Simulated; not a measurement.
F on the 1x1 (01-12) surface of corundum (cut with top plane 2 O), one in a 1x1 cell, started at the site 'top Al'

Host crystal: corundum, with a band gap (PBE, scalar-relativistic without spin-orbit coupling).

All values below come from r2SCAN, at the PBE geometry and the start's symmetry (plane waves to 500 eV, PAW).

Set-up: 31 atoms, 9.1 Å thick at the start under the adsorbate (thin: gaps and levels are the slab's own); mesh 4x4x1; 0.01 eV smearing; dipole correction on; single point; no symmetry held, on the structure that PBE left; spin-polarised, ending with about 1.0 μB a cell, a value that depends on the mesh; orders that need a larger cell were not tried, no spin-orbit, no U, no dispersion correction. Its gap by band count is narrow, 0.05 eV on this mesh, and the smearing reaches across it. The program's check for a lower electronic state was not made. At the end it is bonded to Al. In PBE it is, or lies within 0.03 eV of, the lowest of the starts that converged; the order may differ at this level.

```
Item                                                                                                                                                                                              Result
----------------------------------------------------------------------------------------------------------------------  --------------------------------------------------------------------------------
energy of the end state, in which the adsorbate broke or entered a bond of the host, against ½ F2(g) at the same level                                                                          -1.84 eV
change of the step from the bottom to the top vacuum level, against the clean slab                                                                                                               2.55 eV
height of the binding atom over the mean of the host atoms within 0.3 Å of the top one                                                                                                           1.543 Å
caution                                                                                                                 the clean host was not checked against rearrangement in a larger or rattled cell
note                                                                                                                                     in the relaxation the adsorbate left its starting site by 0.9 Å
cost                                                                                                                                                                              roughly 6 core-minutes
```

A negative adsorption energy means that the adsorbate is more stable on the surface than in its reference.
